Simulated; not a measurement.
Ca₂ZnN₂ (I4/mmm, No. 139) was calculated with PBE0 (PAW).

Numerical settings: plane-wave cutoff 460 eV, 8×8×8 k mesh, Fermi–Dirac smearing 0.01 eV, scalar-relativistic PAW data made under PBE.

Cell (relaxed with PBEsol):

Ca2ZnN2 is taken in the tetragonal space group I4/mmm (No. 139), Pearson symbol tI10. Cell: a = b = 3.545 Å, c = 12.428 Å, α = β = γ = 90.00°. Ca on 4e sees 1 N at 2.372 Å and 4 N at 2.515 Å (square pyramidal). Zn on 2a sees 2 N at 1.817 Å (linear). N on 4e sees 1 Zn at 1.817 Å and 1 Ca at 2.372 Å and 4 Ca at 2.515 Å (octahedral). (Neighbours: up to the widest gap in distance over summed covalent radii, below 1.35, at either atom; cation-cation and far metal-metal contacts left out.)
(The calculation used a cell of 5 atoms; values per cell refer to that cell.)

**Question.** Estimate the band gap and smallest direct gap on the k points sampled that the calculation returns.

**Answer.** 
- band gap = 2.30 eV (indirect)
- smallest direct gap on the k points sampled = 2.70 eV

Note: cell and atoms aren't relaxed at this level (largest force component 0.14 eV/Å, pressure 2.4 GPa).

The program is a quantum-chemistry and plane-wave code.
